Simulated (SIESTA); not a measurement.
Input and output of a relaxation of cell and atoms for ZnS (P6_3mc, 8 atoms in the cell) (SIESTA).

Method: GGA PBE, numerical atomic orbitals DZP, PseudoDojo PBE standard norm-conserving potentials (rewritten from UPF to PSML) run with SIESTA.

```
CELL_PARAMETERS angstrom
      3.72173     0.00000     0.00000
     -1.86086     3.22311     0.00000
      0.00000     0.00000    12.16743
ATOMIC_POSITIONS crystal
  Zn 0.66667 0.33333 0.74993
  Zn 0.33333 0.66667 0.24993
  Zn 0.00000 0.00000 0.50000
  Zn 0.00000 0.00000 0.00000
  S  0.66667 0.33333 0.93773
  S  0.33333 0.66667 0.43773
  S  0.00000 0.00000 0.68734
  S  0.00000 0.00000 0.18734
```

Reference input (self-consistent single point, DFT, GGA PBE, numerical atomic orbitals DZP, PseudoDojo PBE standard norm-conserving potentials (rewritten from UPF to PSML)): XC.functional = GGA; XC.authors = PBE; potentials = PseudoDojo PBE standard; PAO.BasisSize = DZP; PAO.EnergyShift = 0.01 Ry; MeshCutoff = 350 Ry; kgrid.MonkhorstPack = 8 8 3; OccupationFunction = FD; ElectronicTemperature = 20 meV; MaxSCFIterations = 150; SCF.Mixer.Method = Broyden; SCF.Mixer.Weight = 0.2. This run's input differs from it in these lines:

```diff
@@ -47,2 +47,7 @@
 Diag.ParallelOverK           true
+MD.TypeOfRun                 FIRE
+MD.Steps                     40
+MD.MaxForceTol               0.02 eV/Ang
+MD.VariableCell              true
+MD.MaxStressTol              0.05 GPa
 WriteForces                  true
```

Output (repeated stretches shortened):

```
        iscf     Eharris(eV)        E_KS(eV)     FreeEng(eV)     dDmax    Ef(eV) dHmax(eV)
   scf:    1   -23707.315392   -23865.957330   -23865.957474  1.053633  0.472200 35.520060
   scf:    2   -23987.249899   -23940.719108   -23940.719108  0.394777 -1.423703 10.828676
   scf:    3   -23949.813864   -23946.116977   -23946.116977  0.186152 -1.086683  3.505896
   scf:    4   -23946.053542   -23946.085393   -23946.085393  0.002504 -1.068522  3.604101
   scf:    5   -23946.021850   -23946.053747   -23946.053747  0.002415 -1.049893  3.700822
   [... 12 lines left out ...]
   scf:   18   -23946.629301   -23946.629301   -23946.629301  0.000019 -1.908105  0.000354
   scf:   19   -23946.629301   -23946.629301   -23946.629301  0.000014 -1.908170  0.000277
   scf:   20   -23946.629301   -23946.629301   -23946.629301  0.000010 -1.908221  0.000219
   scf:   21   -23946.629301   -23946.629301   -23946.629301  0.000008 -1.908261  0.000175
SCF Convergence by DM+H criterion
max |DM_out - DM_in|         :     0.0000076777
max |H_out - H_in|      (eV) :     0.0001754101
SCF cycle converged after 21 iterations

Using DM_out to compute the final energy and forces

siesta: E_KS(eV) =           -23946.6293

siesta: E_KS - E_eggbox =    -23946.6293

siesta: Atomic forces (eV/Ang):
     1   -0.000040    0.000023   -0.019227
     2    0.000040   -0.000023   -0.019227
     3    0.000001   -0.000001    0.009274
     4   -0.000001    0.000001    0.009274
     5   -0.000010    0.000006   -0.025013
     6    0.000010   -0.000006   -0.025013
     7   -0.000001    0.000001    0.020791
     8    0.000001   -0.000001    0.020791
   Tot    0.000000    0.000000   -0.028351
   Max    0.025013
   Res    0.011231    sqrt( Sum f_i^2 / 3N )
   Max    0.025013    constrained

   [... lines left out ...]
siesta: Pressure (static):         78.06726403  kBar
siesta: Pressure (total):         78.06726403  kBar
No target stress found, assuming hydrostatic MD.TargetPressure.
Target stress (kBar)
outcell: Cell volume (Ang**3)        :    158.1305
        iscf     Eharris(eV)        E_KS(eV)     FreeEng(eV)     dDmax    Ef(eV) dHmax(eV)
siesta: Pressure (static):          0.32185042  kBar
siesta: Pressure (total):          0.32185042  kBar
outcell: Cell volume (Ang**3)        :    158.1305
siesta: FreeEng =    -23946.905484
   [... lines left out ...]
siesta:    -0.000242    0.000038   -0.000000
siesta:     0.000038   -0.000189   -0.000000
siesta:    -0.000000   -0.000000   -0.000172

siesta: Cell volume =        158.130510 Ang**3

siesta: Pressure (static):
siesta:                Solid            Molecule  Units
siesta:           0.00000219          0.00000118  Ry/Bohr**3
siesta:           0.00020088          0.00010844  eV/Ang**3
siesta:           0.32185042          0.17374780  kBar
```

The run converged. 

Summary of the result:
| Property | Value |
|---|---|
| Free energy E − TS | -23946.9055 eV |
| Top of the valence band (on the code's own zero) | -3.42 eV |
| Gap on the k-point mesh | 2.53 eV |
| Pressure | 0.03 GPa |
| Largest force (vector length) | 0.010 eV/Å |
| Final cell | a = 3.8229 Å, b = 3.8230 Å, c = 12.4958 Å, α = β = 90.00°, γ = 120.02° |
| Final volume per atom | 19.77 Å³ |
| Relaxation steps | 22 |

The starting cell comes from a database of computed structures (which also holds hypothetical and non-ambient phases and stackings), without a prior relaxation at this level. Its lattice was rescaled by a random factor within 2.5 % of one. Values carry the incompleteness of an atom-centred basis.

Cost on one core of a shared machine: roughly 8 min.
